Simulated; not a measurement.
# Response to strain in ZnCu2SnS4

Start from ZnCu2SnS4 (space group I-4, No. 82; a = 5.468 Å, c = 10.935 Å). Axes: x, y, z lie along a, b, c of the conventional cell.

Strains are applied to the cell and any free atomic positions relax; under stress the whole cell relaxes.

Calculations: unnamed code, PBE, PAW, cutoff 420 eV, scalar-relativistic without spin-orbit coupling.

Notes on the quantities. energy relative to the base: free energy F; pressure: mean of the normal stresses, compression positive.

```csv
case,volume per atom,energy relative to the base,pressure
base,20.44 Å³,0 meV/atom,0.0 GPa
isotropic strain +0.53 %,20.76 Å³,+1.1 meV/atom,-1.0 GPa
isotropic strain +3.15 %,22.43 Å³,+34 meV/atom,-5.0 GPa
uniaxial strain ε_xx = −2.81 %,19.86 Å³,+4.7 meV/atom,2.0 GPa
uniaxial strain ε_yy = +1.28 %,20.70 Å³,…,…
"uniaxial stress, 5 GPa tension along x",20.90 Å³,+27 meV/atom,–
```

Complete the table.


- uniaxial strain ε_yy = +1.28 %, energy relative to the base: +1.0 meV/atom
- uniaxial strain ε_yy = +1.28 %, pressure: -0.8 GPa

Beyond what the load breaks, stability against distortions was not tested. The final runs are not spin-polarised.
